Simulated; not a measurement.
H on the 1x1 (001) surface of C54 TiSi2 (cut with top plane 2 Si + Ti), one in a 1x1 cell, started at the site 'bridge Si-Si (span 3.0 Å)'

Host crystal: C54 TiSi2, a metal or without a clear band gap (PBE).

Method: PBE (plane waves to 420 eV, PAW).

Model: 13-atom slab, 6.4 Å thick at the start under the adsorbate (thin: gaps and levels are the slab's own), 8x8x1 mesh, Fermi-Dirac 0.1 eV, dipole correction, 6 atoms held, the rest relaxed; held to the start's symmetry, so lower structures may exist; no spin, no spin-orbit, no U, no dispersion correction. At the end it is bonded to 2 Si. In PBE this state lies 0.44 eV over the lowest of the starts that converged ('hollow Si-Si-Ti #2').

| Quantity | Result |
|---|---|
| adsorption energy against ½ H2(g) | 0.29 eV |
| work function of the top face | 3.88 eV |
| change of the work function | 0.18 eV |
| change of the step from the bottom to the top vacuum level, against the clean slab | 0.14 eV |
| energy released by relaxation | 0.34 eV |
| height of the binding atom over the mean of the host atoms within 0.3 Å of the top one | 1.226 Å |
| nearest host atoms of the binding atom | Si at 1.87 Å, Si at 1.87 Å, Ti at 2.70 Å |
| largest move of a host atom | 0.08 Å |
| caution | the clean host was not checked against rearrangement in a larger or rattled cell |
| cost | around 3 core-minutes (rough) |

A negative adsorption energy means that the adsorbate is more stable on the surface than in its reference.
